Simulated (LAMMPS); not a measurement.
One boundary with several potentials: a symmetric tilt boundary about [1-10] in Ni (fcc), boundary plane (117) of one grain on (-1-17) of the other, Σ51.

Potentials compared:
- EAM-type CuNi.eam.alloy: classical force field (static), pair style eam/alloy, file CuNi.eam.alloy (LAMMPS); Onat and Durukanoglu, J Phys Cond Matt, 26, 035404 (2014)
- EAM-type NiAlH_jea.eam.alloy: classical force field (static), pair style eam/alloy, file NiAlH_jea.eam.alloy (LAMMPS); Moody and Baskes, Modell Sim Mater Sci Eng, 3, 289-307 (1995)
- EAM-type universal-3 set of Foiles, Baskes and Daw: classical force field (static), pair style eam, the elements' _u3.eam files (universal-3 set of Foiles, Baskes and Daw) (LAMMPS); Foiles et al, Phys Rev B, 33, 7983 (1986)

| potential | energy | excess volume | lattice constant |
|---|---|---|---|
| EAM-type CuNi.eam.alloy | 1.03 J/m² | 0.26 Å | 3.520 Å |
| EAM-type NiAlH_jea.eam.alloy | 0.878 J/m² | 0.40 Å | 3.520 Å |
| EAM-type universal-3 set of Foiles, Baskes and Daw | 0.950 J/m² | 0.22 Å | 3.520 Å |

Caution (rows EAM-type CuNi.eam.alloy and EAM-type universal-3 set of Foiles, Baskes and Daw): the lowest energy was reached by only one start, so a lower structure may have been missed. Each potential had its own search, and the CuNi.eam.alloy cell was twice as long along the tilt axis, so the rows may hold different boundary structures and their differences needn't come from the potentials alone.
